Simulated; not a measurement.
## WC, response to strain

The parent structure is WC (space group P-6m2, No. 187; a = 2.923 Å, c = 2.846 Å; relaxed with 0.1 eV smearing). Axes: x lies along a and z along c of the hexagonal cell.

Strains are applied to the cell and any free atomic positions relax.

Calculations: PBE, PAW, 420 eV (spin-orbit coupling left out), earlier PAW set.

Candidates:
(a) isotropic strain +2.58 %
(b) uniaxial strain ε_xx = +2.72 %
(c) uniaxial strain ε_xx = +5.48 %

Notes on the quantities. energy relative to the base: free energy F.

### Question
Order them by energy relative to the base, highest first.

### Answer
(a) isotropic strain +2.58 % (+70 meV/atom), (c) uniaxial strain ε_xx = +5.48 % (+61 meV/atom), (b) uniaxial strain ε_xx = +2.72 % (+16 meV/atom)

Whether these cells are dynamically stable was not tested. All final runs are without spin polarisation.
